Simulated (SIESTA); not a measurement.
Worked example: self-consistent single point of FeTe2 (Pnnm, 6 atoms in the cell) in SIESTA.

Level of theory: GGA PBEsol, numerical atomic orbitals DZP, PseudoDojo PBEsol standard norm-conserving potentials (rewritten from UPF to PSML) (SIESTA 5.4.2).

The change in words: lattice scaled by 0.98. Reference geometry:
```
CELL_PARAMETERS angstrom
      5.24405     0.00000     0.00000
      0.00000     6.24277     0.00000
      0.00000     0.00000     3.87446
ATOMIC_POSITIONS crystal
  Fe 0.00000 0.00000 0.00000
  Fe 0.50000 0.50000 0.50000
  Te 0.22433 0.36279 0.00000
  Te 0.77567 0.63721 0.00000
  Te 0.72433 0.13721 0.50000
  Te 0.27567 0.86279 0.50000
```

Reference input (self-consistent single point, DFT, GGA PBEsol, numerical atomic orbitals DZP, PseudoDojo PBEsol standard norm-conserving potentials (rewritten from UPF to PSML)): XC.functional = GGA; XC.authors = PBEsol; potentials = PseudoDojo PBEsol standard; PAO.BasisSize = DZP; PAO.EnergyShift = 0.01 Ry; MeshCutoff = 400 Ry; kgrid.MonkhorstPack = 3 3 4; OccupationFunction = FD; ElectronicTemperature = 1160.45 K; MaxSCFIterations = 150; SCF.Mixer.Method = Pulay; SCF.Mixer.Weight = 0.25. This run's input differs from it in these lines:

```diff
@@ -12,5 +12,5 @@
 %block LatticeVectors
-     9.909818284    0.000000000    0.000000000
-     0.000000000   11.797125559    0.000000000
-     0.000000000    0.000000000    7.321668281
+     9.711621918    0.000000000    0.000000000
+     0.000000000   11.561183804    0.000000000
+     0.000000000    0.000000000    7.175235293
 %endblock LatticeVectors
```

Output, abridged:

```
        iscf     Eharris(eV)        E_KS(eV)     FreeEng(eV)     dDmax    Ef(eV) dHmax(eV)
   scf:    1   -18157.727031   -18185.655806   -18185.666293  1.747261 -2.201135 15.065975
   scf:    2   -18119.778245   -18176.352007   -18176.402447  0.432070 -3.842475 18.797611
   scf:    3   -18195.642264   -18194.953690   -18194.977724  0.277115 -2.955810  1.813376
   scf:    4   -18195.444524   -18195.277278   -18195.312960  0.137261 -3.169984  0.265706
   scf:    5   -18195.283192   -18195.283665   -18195.318872  0.006746 -3.149095  0.140069
   scf:    6   -18195.283559   -18195.284270   -18195.320256  0.003507 -3.159492  0.039892
   scf:    7   -18195.283178   -18195.283952   -18195.320163  0.001325 -3.154005  0.065398
   scf:    8   -18195.283992   -18195.284071   -18195.320371  0.001000 -3.156801  0.001646
   scf:    9   -18195.284067   -18195.284069   -18195.320371  0.000070 -3.156727  0.002242
   scf:   10   -18195.284065   -18195.284067   -18195.320371  0.000020 -3.156747  0.000912
SCF Convergence by DM+H criterion
max |DM_out - DM_in|         :     0.0000199053
max |H_out - H_in|      (eV) :     0.0009120971
SCF cycle converged after 10 iterations

Using DM_out to compute the final energy and forces

siesta: E_KS(eV) =           -18195.2841

siesta: E_KS - E_eggbox =    -18195.2841

siesta: Atomic forces (eV/Ang):
     1   -0.000000    0.000000   -0.000000
     2   -0.000000   -0.000000   -0.000000
     3    0.402558   -0.497520    0.000000
     4   -0.402558    0.497520    0.000000
     5    0.402557    0.497522    0.000000
     6   -0.402557   -0.497522    0.000000
   Tot   -0.000000    0.000000   -0.000000
   Max    0.497522
   Res    0.301691    sqrt( Sum f_i^2 / 3N )
   Max    0.497522    constrained

   [... lines left out ...]
siesta: FreeEng =    -18195.320371
siesta: Cell volume =        119.380562 Ang**3
siesta:          31.08288648         38.17652771  kBar
   [... lines left out ...]
              2.005   2.005   2.003   2.004   2.005   0.168   0.141   0.130

              0.133   0.134

mulliken: Qtot =       96.000

Mulliken Atomic Populations:
Atom #   charge [q] valence [e]  Species
     1     0.254313   15.745687  Fe
     2     0.254315   15.745685  Fe
     3    -0.127157   16.127157  Te
     4    -0.127157   16.127157  Te
     5    -0.127157   16.127157  Te
     6    -0.127157   16.127157  Te
 Total     0.000000
```

The run converged in 10 iterations. Against the reference run the free energy goes down by 4.8 meV/atom, the pressure goes from -3.98 to 3.11 GPa, the largest force goes from 0.583 to 0.640 eV/Å and the gap on the mesh goes from 0.145 to 0.177 eV.

The starting cell comes from a database of computed structures (which also holds hypothetical and non-ambient phases and stackings), without a prior relaxation at this level. For this run, on top of that: lattice scaled by 0.98. Spin-orbit coupling is off. Spin polarisation is off, so a magnetic state, if there is one, cannot be reached. Values carry the incompleteness of an atom-centred basis. With a pressure of about 3 GPa the cell is away from its equilibrium volume at this level.
